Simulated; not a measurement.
Pt, response to strain

Start from Pt in the fcc (Cu type) structure (space group Fm-3m, No. 225; a = 3.895 Å; relaxed with 0.1 eV smearing). Axes: x, y, z lie along the cube axes.

Strains are applied to the cell and any free atomic positions relax; under biaxial strain the out-of-plane vector relaxes too.

The values are results of an electronic-structure code, LDA, PAW, cutoff 420 eV, no SOC, not measurements.

Candidates:
(a) biaxial strain −0.42 %, plane normal [111], relaxed out of plane
(b) biaxial strain +0.42 %, plane normal [111], relaxed out of plane
(c) biaxial strain −2.50 %, plane normal [111], relaxed out of plane
(d) biaxial strain +0.83 %, plane normal [111], relaxed out of plane
(e) biaxial strain −1.67 %, plane normal [111], relaxed out of plane

Question: Order them by out-of-plane strain, highest first.

Answer: (c) biaxial strain −2.50 %, plane normal [111], relaxed out of plane (+3.01 %), (e) biaxial strain −1.67 %, plane normal [111], relaxed out of plane (+1.98 %), (a) biaxial strain −0.42 %, plane normal [111], relaxed out of plane (+0.49 %), (b) biaxial strain +0.42 %, plane normal [111], relaxed out of plane (-0.48 %), (d) biaxial strain +0.83 %, plane normal [111], relaxed out of plane (-0.93 %)

No phonon test of stability was made. All final runs are without spin polarisation.
